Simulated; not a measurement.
## A computed series for Mo: response to strain

The parent structure is Mo in the bcc (W type) structure (space group Im-3m, No. 229; relaxed with 0.1 eV smearing).

```xyz
1
Lattice="-1.5755 1.5755 1.5755 1.5755 -1.5755 1.5755 1.5755 1.5755 -1.5755" Properties=species:S:1:pos:R:3 pbc="T T T"
Mo     0.0000     0.0000     0.0000
```

Strains are applied to the cell and any free atomic positions relax.

Method: r2SCAN, PAW, cutoff 500 eV, no SOC.

Candidates:
(a) isotropic strain −1.00 %
(b) isotropic strain −2.00 %
(c) isotropic strain −1.50 %
(d) isotropic strain −3.00 %
(e) isotropic strain −2.50 %

Notes on the quantities. energy relative to the base: free energy F.

Order them by energy relative to the base, highest first.

(d) isotropic strain −3.00 % (+118 meV/atom), (e) isotropic strain −2.50 % (+81 meV/atom), (b) isotropic strain −2.00 % (+51 meV/atom), (c) isotropic strain −1.50 % (+28 meV/atom), (a) isotropic strain −1.00 % (+12 meV/atom)

No phonon test of stability was made. The final runs are not spin-polarised.
